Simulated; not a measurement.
A working input for SiC (P6_3mc, 16 atoms in the cell) (DFT, PBE, plane waves, PAW files):

Input:
```yaml
crystal:
  lattice:
    - [3.005789, 0.000000, 0.000000]
    - [-1.502895, 2.603090, 0.000000]
    - [0.000000, 0.000000, 19.658715]
  atoms:
    - { symbol: Si, position: [0.333333, 0.666667, 0.875200] }
    - { symbol: Si, position: [0.666667, 0.333333, 0.375200] }
    - { symbol: Si, position: [0.333333, 0.666667, 0.624990] }
    - { symbol: Si, position: [0.666667, 0.333333, 0.124990] }
    - { symbol: Si, position: [0.000000, 0.000000, 0.000090] }
    - { symbol: Si, position: [0.000000, 0.000000, 0.500090] }
    - { symbol: Si, position: [0.666667, 0.333333, 0.750100] }
    - { symbol: Si, position: [0.333333, 0.666667, 0.250100] }
    - { symbol: C, position: [0.333333, 0.666667, 0.344130] }
    - { symbol: C, position: [0.666667, 0.333333, 0.844130] }
    - { symbol: C, position: [0.666667, 0.333333, 0.218720] }
    - { symbol: C, position: [0.333333, 0.666667, 0.718720] }
    - { symbol: C, position: [0.000000, 0.000000, 0.593850] }
    - { symbol: C, position: [0.000000, 0.000000, 0.093850] }
    - { symbol: C, position: [0.333333, 0.666667, 0.968930] }
    - { symbol: C, position: [0.666667, 0.333333, 0.468930] }
kpoints:
  mp_grid: { grid: [9, 9, 2] }
hamiltonian:
  xc: pbe
  pseudopotentials: { paw: { folder: ./paw }, kind: paw }
scf:
  occupations: { method: fixed }
output:
  forces: true
  eigenvalues: true
  stress: true
```

The run converged in 10 iterations: free energy E − TS (on the zero of these files) -7096.3923 eV; top of the valence band (on the code's own zero) 10.47 eV; gap on the k-point mesh 1.86 eV; pressure 22.31 GPa; largest force (vector length) 0.034 eV/Å. Each of these slips is then made, one at a time:

(1)
```diff
+total_charge: 1.0
```

(2)
```diff
-    - [3.005789, 0.000000, 0.000000]
-    - [-1.502895, 2.603090, 0.000000]
-    - [0.000000, 0.000000, 19.658715]
+    - [1.590595, 0.000000, 0.000000]
+    - [-0.795298, 1.377496, 0.000000]
+    - [0.000000, 0.000000, 10.402944]
```

(3)
```diff
-  occupations: { method: fixed }
+  occupations: { method: cold, width: 1.36 }
```

How does each altered input end?


(1) An unintended net charge. The program stopped before any SCF iteration.
```
Error: inconsistent input (scf.occupations.method, magnetization): a σ = 0 step fill (method: fixed, or a smearing width below the step floor) cannot realise an odd electron count (63) without a locked total moment — the per-k integer fill puts the same N_el/2 bands in each spin channel; set magnetization.spin_polarized: true with magnetization.spi [...]
```

(2) Cell lengths in the wrong unit (bohr against Å). The run converged in 11 iterations without an error; against the sound input the free energy goes up by 81.0 eV/atom, the pressure goes from 22.31 to 13440 GPa, the largest force goes from 0.034 to 14.56 eV/Å and no clean gap remains on the mesh (levels overlap or are partly filled), against 1.86 eV before. At such short distances the PAW spheres overlap strongly, so these values only show that the cell is wrong and don't describe real compressed SiC. The full log also holds (shortened here): “WARN: iter 2: σ=0 fill of 32 bands saw a band overlap (occupied 66.8152 eV > unoccupied 66.0122 eV) — on an unconverged iterate often a transient of an (band_overlap_at_count)”.

(3) A smearing width that is far too large. The run converged in 15 iterations, and against the sound input the free energy stays essentially unchanged (within 1 meV/atom), the pressure stays at 22.31 GPa, the largest force stays at 0.034 eV/Å and the gap on the mesh stays at 1.855 eV. The smearing term in the energy is practically zero, so the levels were filled as in an insulator and the width asked for did not take effect in this run. Cold smearing that really acted with 1.36 eV would partly fill levels across a gap of 1.86 eV and change the energy.

The starting cell comes from a database of computed structures (which also holds hypothetical and non-ambient phases and stackings), without a prior relaxation at this level. Its lattice was rescaled by a random factor within 2.5 % of one. In the base run, with a pressure of about 22 GPa the cell is away from its equilibrium volume at this level. The program's pressure includes its estimate of the finite-basis (Pulay) stress.

Left out of this page: 3 runs of the series outside the window shown, repeating another row's setting, or not comparable.
